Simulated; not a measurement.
# TlBr, response to strain

The reference is TlBr in the CsCl type structure (space group Pm-3m, No. 221; a = 4.0532 Å). Axes: x, y, z lie along the cube axes.

Strains are applied to the cell and any free atomic positions relax; under biaxial strain the out-of-plane vector relaxes too.

All numbers come from DFT with PBE, PAW potentials and a 420 eV plane-wave cutoff, without spin-orbit coupling.

Notes on the quantities. energy relative to the base: free energy F.

| biaxial strain, plane normal [111], relaxed out of plane (%) | energy relative to the base (meV/atom) |
|---|---|
| 0 | 0.0 |
| 0.42 | 0.1 |
| 0.83 | 0.3 |
| 1.25 | 0.8 |
| 1.67 | 1.4 |
| 2.08 | ? |
| 2.5 | 3.0 |

Task: Fit ΔE = Aε² + Bε³ (ε in %) to the rows shown and predict the withheld row.

Result: Least squares on the printed values gives A = 0.528 and B = -0.019 meV/atom (largest residual 0.1 meV/atom); this predicts 2.1 meV/atom, and the run gives 2.1 meV/atom, in agreement.

Whether these cells are dynamically stable was not tested.
